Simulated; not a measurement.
# LiNbO3: pressure 0.3 GPa

Take LiNbO3 in the ilmenite-type structure, not its ordinary ferroelectric R3c phase (space group R-3, No. 148; a = 5.195 Å, c = 14.179 Å (hexagonal axes)) as the base.

It is then changed as follows: a hydrostatic pressure of 0.3 GPa.

The values are results of PBEsol (plane waves to 420 eV, PAW, spin-orbit coupling left out), not measurements. k-mesh 8×8×8 (Γ-centred); smearing 0.05 eV (Fermi–Dirac).

The volume per atom drops by 0.04 Å³ to 11.01 Å³ and the lattice parameter a shrinks by 0.004 Å (5.195 Å → 5.191 Å). The c/a ratio falls by 0.003 to 2.726 and the shortest interatomic distance stays 1.886 Å. The band gap is still 3.98 eV and both band edges still fall on the same point of the k-mesh, k = (1/4, 1/4, -1/4) in the run's primitive reciprocal basis; between mesh points the true edges may lie slightly apart, so a strictly direct gap isn't shown. The width of the top valence band is still 0.32 eV.

Final structure:

```xyz
10
Lattice="2.5957 1.4987 4.7173 -2.5957 1.4987 4.7173 0.0000 -2.9973 4.7173" Properties=species:S:1:pos:R:3 pbc="T T T"
Li     0.0000     0.0000     5.0497
Li     0.0000     0.0000     9.1022
Nb     0.0000     0.0000     2.0436
Nb     0.0000     0.0000    12.1083
O     -0.8953    -1.7030     8.1798
O      0.8953     1.7030     5.9721
O     -1.0272     1.6268     8.1798
O      1.0272    -1.6268     5.9721
O      1.9225     0.0761     8.1798
O     -1.9225    -0.0761     5.9721
```

Load acts through the strain it causes; cell and atoms are relaxed under it. Whether these cells are dynamically stable was not tested.

The program is a quantum-chemistry and plane-wave code.
